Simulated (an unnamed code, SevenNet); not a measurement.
Lattice parameter c of NiAs-type CoSb at several levels of theory

No measured value is used here.

```
level (code)            value (Å)
----------------------  ---------
SevenNet-0                  5.214
LDA (unnamed code)                5.081
PBE (unnamed code)                5.194
RPBE (unnamed code)               5.233
PBE-D3(BJ) (unnamed code)         5.133
PBEsol-D3(BJ) (unnamed code)      5.067
r²SCAN (unnamed code)             5.154
r²SCAN0 (unnamed code)            5.143
Hartree–Fock (unnamed code)       5.910
```

The crystal itself was run without spin with LDA, PBE, RPBE, PBE-D3(BJ), PBEsol-D3(BJ), r²SCAN, r²SCAN0, Hartree–Fock; a magnetic state was not tried in these runs. r²SCAN0, Hartree–Fock: the run has no spin polarisation, so it can have missed a magnetic state. Cutoffs and k meshes differ between the levels. The unnamed code's density-functional and Hartree–Fock values are scalar-relativistic unless marked +SOC, with PAW data made under PBE.

Machine-learned potentials (SevenNet-0) are trained on DFT data: a solid inside that data is no test of them.

The unnamed code is a program for electronic structure.
